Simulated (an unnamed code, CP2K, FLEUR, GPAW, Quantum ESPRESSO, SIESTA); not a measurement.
# Code comparison for Sr2Sb (I4/mmm, 6 atoms in the cell)

Self-consistent single point.

```xyz
6
Lattice="-2.5296 2.5296 8.9255 2.5296 -2.5296 8.9255 2.5296 2.5296 -8.9255" Properties=species:S:1:pos:R:3 pbc="T T T"
Sr     2.5296     0.0000     0.0000
Sr     0.0000     2.5296     0.0000
Sr     0.0000     0.0000     5.7464
Sr     0.0000     0.0000    12.1046
Sb     0.0000     0.0000     2.4040
Sb     0.0000     0.0000    15.4470
```

All programs got the same cell, k-point mesh and kind of occupations (in the unnamed code's words: kpoints.mp_grid.grid = 4 4 4; scf.occupations.method = fermi_dirac; scf.occupations.width = 0.1 eV); potentials, basis and cutoffs are each program's usual ones.

```json
[
 {"code": "CP2K", "model": "PBEsol, GPW, DZVP-MOLOPT-PBE-GTH basis, GTH-PBE potentials (POTENTIAL_UZH)", "pressure (GPa)": "-0.45", "largest force (eV/Å)": "0.056", "k-points": "36", "cutoff": "grid 500 Ry"},
 {"code": "FLEUR", "model": "PBEsol, all-electron FLAPW (FLEUR), scalar-relativistic valence", "pressure (GPa)": "–", "largest force (eV/Å)": "0.074", "k-points": "13", "cutoff": "Kmax 3.8 1/bohr"},
 {"code": "unnamed code", "model": "PBEsol, PAW files made with PBE", "pressure (GPa)": "-1.44", "largest force (eV/Å)": "0.074", "k-points": "13", "cutoff": "default"},
 {"code": "GPAW", "model": "PBEsol, GPAW PAW datasets PBEsol (made by gpaw-setup)", "pressure (GPa)": "-1.35", "largest force (eV/Å)": "0.068", "k-points": "13", "cutoff": "600 eV"},
 {"code": "Quantum ESPRESSO", "model": "PBEsol, GBRV 1.5 ultrasoft (PBESOL) pseudopotentials", "pressure (GPa)": "-1.45", "largest force (eV/Å)": "0.074", "k-points": "13", "cutoff": "40 Ry"},
 {"code": "SIESTA", "model": "GGA PBEsol, numerical atomic orbitals DZP, PseudoDojo PBEsol standard norm-conserving potentials (rewritten from UPF to PSML)", "pressure (GPa)": "1.80", "largest force (eV/Å)": "0.183", "k-points": "44", "cutoff": "grid 300 Ry"}
]
```

Size of the force on each atom (eV/Å): Sizes of forces hide their directions.

```tsv
code	Sr1	Sr2	Sr3	Sr4	Sb5	Sb6
CP2K	0.000	0.000	0.027	0.027	0.056	0.056
FLEUR	0.000	0.000	0.023	0.023	0.074	0.074
unnamed code	0.000	0.000	0.024	0.024	0.074	0.074
GPAW	0.000	0.000	0.025	0.025	0.068	0.068
Quantum ESPRESSO	0.000	0.000	0.025	0.025	0.074	0.074
SIESTA	0.000	0.000	0.077	0.077	0.183	0.183
```

A dash marks a value that a program does not give, or that is left out as unsure.

No clean gap comes from CP2K, GPAW, Quantum ESPRESSO and SIESTA: levels at the Fermi energy touch, overlap or are partly filled at this smearing.

The spread over the programs that give each value: pressure within 3.25 GPa; largest force within 0.127 eV/Å.

The starting cell comes from a database of computed structures (which also holds hypothetical and non-ambient phases and stackings), without a prior relaxation at this level. Its lattice was rescaled by a random factor within 2.5 % of one. On the unnamed code's run: Spin-orbit coupling is off. A gap is left out here, as mesh or smearing make it unsure.

Q: Why do the programs differ, and what cannot be compared?

A: Differences of this kind can come from the potentials, where these differ, and from what each basis and cutoff leave unconverged. The valence holds different numbers of electrons (CP2K 50, FLEUR 70, the unnamed code 70, GPAW 70, Quantum ESPRESSO 70, SIESTA 70). The zero of total energies and Fermi levels follows the potentials and each program's conventions, so they are not compared here. CP2K and SIESTA use small atom-centred bases, whose incompleteness enters pressures, forces and empty levels differently from a plane-wave cutoff. FLEUR treats all electrons, but the usual bases taken here (sphere radii, linearisation, local orbitals, empty states) were not tested for convergence, so the values are no reference for the others. The unnamed code's pressure is given at a fixed set of plane waves, as the other plane-wave codes print theirs. The programs reduce the same mesh by symmetry to different extents, which changes the work and not the result. In the pressure, SIESTA (by 3.23) lies more than 1 GPa from the median of the plane-wave programs. In the force vectors, SIESTA (by 0.109) lies more than 0.08 eV/Å from the median of the plane-wave programs.

Left out of this page: ABINIT (stopped by limits of time or memory); Elk (not drawn, or without a comparable value).

Keys are those of the unnamed code.
